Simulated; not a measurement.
We look at the formation energy of TiBiNO2 (P4mm) from the elements. Reaction: Bi (R-3m) + Ti (hcp) + 1/2 N2 (gas) + O2 (gas) → TiBiNO2 (P4mm). A negative value means that the right-hand side lies lower. The value is per atom of the solid.

TiBiNO2 (P4mm), 5 atoms in the cell; this is a structure built by hand that this text hasn't matched to a measured one; spin state with r2SCAN: run without spin, k-point mesh 10×10×8 on the run's own vectors.
```xyz
5
Lattice="3.7148 0.0000 0.0000 0.0000 3.7148 0.0000 0.0000 0.0000 4.7709" Properties=species:S:1:pos:R:3 pbc="T T T"
Bi     0.0000     0.0000     0.5011
Ti     1.8574     1.8574     2.6648
N      1.8574     1.8574     4.4499
O      1.8574     0.0000     2.0221
O      0.0000     1.8574     2.0221
```

Bi (R-3m), 2 atoms in the cell, k-point mesh 16×16×16 on the run's own vectors. Conventional cell: a = b = 4.5307 Å, c = 12.4188 Å, α = β = 90.00°, γ = 120.00°.

Ti (hcp, P6₃/mmc), 2 atoms in the cell; spin state with r2SCAN: run without spin, k-point mesh 24×24×14 on the run's own vectors. Conventional cell: a = b = 2.9357 Å, c = 4.6409 Å, α = β = 90.00°, γ = 120.00°.

An isolated N2 molecule (singlet) in a box of 11 × 11 × 13 Å.

An isolated O2 molecule (triplet) in a box of 11 × 11 × 13 Å.

All numbers come from an electronic-structure code, plane waves with PAW, the program's default PAW set, cutoff 420 eV for HSE06 and 500 eV for r2SCAN. The structures are at rest with r2SCAN; other levels are single points on them. HSE06 runs on coarser k-point meshes, mended by the r2SCAN difference between the two meshes. Some cells are metallic or hold partly filled levels, where a hybrid on a coarse mesh is less sure. Neutral cells; Fermi-Dirac smearing of at most 0.10 eV in the solids, energies taken to zero width. The lattices are those relaxed with r2SCAN, so at other levels the solids can be strained. A dispersion term (D3(BJ), or D4 for r2SCAN) was computed beside these levels and is taken off wherever the name lacks it. Static lattices, no vibrational contributions. No structure search was made; lower ones may exist. The runs are scalar-relativistic, without spin-orbit coupling.

Q: What is the computed value (HSE06)?

A: -1.53 eV/atom, for Bi (R-3m) + Ti (hcp) + 1/2 N2 (gas) + O2 (gas) → TiBiNO2 (P4mm).
